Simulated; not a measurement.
**What Li interstitial (started 1.61 Å from the nearest host atom), symmetric start does to ZrN**

Base system: a 24-atom supercell of ZrN in the rock salt structure (space group Fm-3m, No. 225; a = 4.553 Å) at its relaxed geometry.

Now apply this change: a neutral Li interstitial (started 1.61 Å from the nearest host atom), symmetric start, atoms relaxed at fixed cell.

Level of theory: PBEsol, PAW, cutoff 420 eV, no SOC, earlier PAW set. Settings: 6×5×6 k-points, 0.05 eV Fermi–Dirac smearing.

| quantity | base | changed | shift |
|---|---|---|---|
| largest displacement of a host atom from its site in the perfect cell | – | 0.39 Å | – |
| nearest neighbours of the added atom at the end | – | 2 N at 1.72 Å (linear); 2 Zr lie somewhat farther out | – |

Cost of the whole job for the changed cell (relaxation, final SCF and bands): about 15 core-minutes (a rough figure).

The cell is small, so the values are those of an ordered compound at a high defect concentration; dilute-limit values will differ. The Li started midway between two neighbouring N atoms, which in rock salt is also midway between two Zr atoms, and kept its symmetry, so it may sit on a saddle. Other interstitial sites, such as the tetrahedral hollow, are not compared here. The final runs are not spin-polarised. An odd electron count without spin: LiZr12N12. The defect cell is not spin-polarised.
